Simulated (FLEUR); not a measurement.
FLEUR run on Y₂Ni₂Sn (Immm, 5 atoms in the cell): self-consistent single point.

Level of theory: PBEsol, all-electron FLAPW (FLEUR), scalar-relativistic valence in FLEUR.

The change in words: lattice scaled by 0.98. Reference geometry:
```
CELL_PARAMETERS angstrom
     -2.13574     2.79784     4.14642
      2.13574    -2.79784     4.14642
      2.13574     2.79784    -4.14642
ATOMIC_POSITIONS crystal
  Y  0.70322 0.20322 0.50000
  Y  0.29678 0.79678 0.50000
  Ni 0.71180 0.50000 0.21180
  Ni 0.28820 0.50000 0.78820
  Sn 0.00000 0.00000 0.00000
```

Reference input (self-consistent single point, DFT, PBEsol, all-electron FLAPW (FLEUR), scalar-relativistic valence): Kmax = 3.9 1/bohr; GmaxXC = 11.7 1/bohr; xcFunctional = PBEs; jspins = 1; l_soc = F; mode = hist; fermiSmearingEnergy = 0.00499791 Htr; mesh (inpgen div1-3) = 5 5 5; inpgen gamma flag = false; Gmax = 11.7 1/bohr; numbands = 0; maxIterBroyd = 25. This run's input differs from it in these lines:

```diff
@@ -3,6 +3,6 @@
 &input film=f /
--0.3926758018 0.5144081685 0.7623581513
-0.3926758018 -0.5144081685 0.7623581513
-0.3926758018 0.5144081685 -0.7623581513
-10.2781064050
+-0.3926757589 0.5144081053 0.7623582160
+0.3926757589 -0.5144081053 0.7623582160
+0.3926757589 0.5144081053 -0.7623582160
+10.0725444132
 1.0 1.0 1.0
@@ -47,5 +47,5 @@
          <bravaisMatrix>
-            <row-1>   -4.0359636735690909     5.2871418914441701     7.8355981977804889</row-1>
-            <row-2>    4.0359636735690909    -5.2871418914441701     7.8355981977804889</row-2>
-            <row-3>    4.0359636735690909     5.2871418914441701    -7.8355981977804889</row-3>
+            <row-1>   -3.9552440215072648     5.1813984871443122     7.6788869894279177</row-1>
+            <row-2>    3.9552440215072648    -5.1813984871443122     7.6788869894279177</row-2>
+            <row-3>    3.9552440215072648     5.1813984871443122    -7.6788869894279177</row-3>
          </bravaisMatrix>
```

The program printed (abridged):

```
 Iteration:     1   Distance:      22.15254278 me/bohr^3
 Iteration:     2   Distance:      13.61284440 me/bohr^3
 Iteration:     3   Distance:       9.18333057 me/bohr^3
 Iteration:     4   Distance:      13.41530399 me/bohr^3
 Iteration:     5   Distance:       7.41714131 me/bohr^3
   [... 13 lines left out ...]
 Iteration:    19   Distance:       0.00004488 me/bohr^3
 Iteration:    20   Distance:       0.00007671 me/bohr^3
 Iteration:    21   Distance:       0.00001722 me/bohr^3
 Iteration:    22   Distance:       0.00000241 me/bohr^3
 Reset of history
 Run finished successfully
 Stop message:
   Structural relaxation: new displacements generated

[file out, last iteration]
             iter=     23
[...]
          total density-effective poten   -2.6024232574E+04
          total charge density-energy d   -5.0285034881E+02
 Updated energy parameters for spin:           1
[...]
 fermi energy and band-weighting factors:

[...]
FERMIE:
          first approx. to ef    (T=0)  :   0.366635 htr   (energy of the highest occ. eigenvalue)
          number of occ. states  (T=0)  :        916
          first approx. to seigv (T=0)  : -29.591545 htr
          sum of weights of occ. states :  34.000000
          sum of semicore charge        :   0.000000 e
FERHIS:  Fermi-Energy by histogram:
          bandgap                     :   0.001844 htr
   [... lines left out ...]
          charge neutrality (T=0)     :   0.000000    (zero if the highest occ. eigenvalue is "entirely" occupied)
     EF_NEWTON:  Adjust Fermi-Energy by Newton-Method.
 Direct bandgap for spin            1 :    6.4779265437409084E-003  Htr
 ---->    free energy=                    -15983.1159719221 htr
   [... lines left out ...]
 TOTAL FORCE FOR ATOM TYPE=  1  X=  3.955   Y=  0.000   Z= -4.558
                       FX_TOT= 0.000000 FY_TOT= 0.000000 FZ_TOT= 0.000862
 TOTAL FORCE FOR ATOM TYPE=  2  X=  3.955   Y= -2.987   Z=  0.000
                       FX_TOT= 0.000000 FY_TOT= 0.002510 FZ_TOT= 0.000000
 TOTAL FORCE FOR ATOM TYPE=  3  X=  0.000   Y=  0.000   Z=  0.000
                       FX_TOT= 0.000000 FY_TOT= 0.000000 FZ_TOT= 0.000000
```

The run converged in 22 iterations. FLEUR gives forces in its relaxation mode, with a further iteration, so its stop message speaks of a relaxation. Against the reference run the free energy rises by 1.7 meV/atom.

The starting cell comes from a database of computed structures (which also holds hypothetical and non-ambient phases and stackings), without a prior relaxation at this level. For this run, on top of that: lattice scaled by 0.98. Spin polarisation is off. Values depend on the basis (sphere radii, cutoffs, local orbitals), which need not be converged. The log's line on a gap gives a spacing of levels on this mesh, which the program prints for metals too.

Cost on one core of a shared machine: roughly 7 min.
